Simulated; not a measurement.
## What uniaxial strain ε_yy = −3.01 % does to SnS2

Start from SnS2 in the CdI2 type structure (space group P-3m1, No. 164; a = 3.661 Å, c = 5.964 Å; layered, stacked along the Cartesian z axis). Axes: x lies along a and z along c of the hexagonal cell.

Modification: the cell is compressed by 3.01 % along y with no lateral relaxation, atoms relaxed at fixed cell.

All numbers come from DFT with r2SCAN+rVV10, PAW potentials and a 500 eV plane-wave cutoff, no SOC. Settings: 10×10×6 k-points, 0.05 eV Fermi–Dirac smearing.

```csv
quantity,base,changed,shift
volume per atom,23.07 Å³,22.38 Å³,-0.69 Å³
space group,P-3m1 (No. 164),C2/m (No. 12),–
shortest interatomic distance,2.571 Å,2.534 Å,-0.0378 Å
energy relative to the base (free energy F),0 meV/atom,+9.4 meV/atom,+9.4 meV/atom
"pressure (mean of the normal stresses, compression positive)",0.00 GPa,2.02 GPa,+2.02 GPa
band gap,1.76 eV,1.64 eV,-0.12 eV
gap character,–,"indirect, k = (0.200, 0, 0.167) in the run's primitive reciprocal basis → k = (0, -1/2, 1/3) in the run's primitive reciprocal basis",–
smallest direct gap,2.23 eV,2.23 eV,0.00 eV
electron mass,–,"0.23 mₑ along x, 0.69 mₑ along y, 0.90 mₑ along z (off the special points)",–
largest internal atomic displacement,–,0.018 Å,–
"stress (xx, yy, zz, yz, xz, xy; compression positive)",–,"(1.23, 4.45, 0.37, 0.06, 0.00, 0.00) GPa",–
```

Final structure:

```
SnS2
1.0
    3.66087     0.00000     0.00000
   -1.83044     3.07498     0.00000
    0.00000     0.00000     5.96417
Sn S
1 2
Cartesian
  0.00000   0.00000   0.00000
  0.00000   2.05489   1.48212
  1.83044   1.02009   4.48205
```

Effective masses come from finite differences of ±0.01 Å⁻¹. No phonon test of stability was made. Labels are those of the standard path for the cell's own space group.
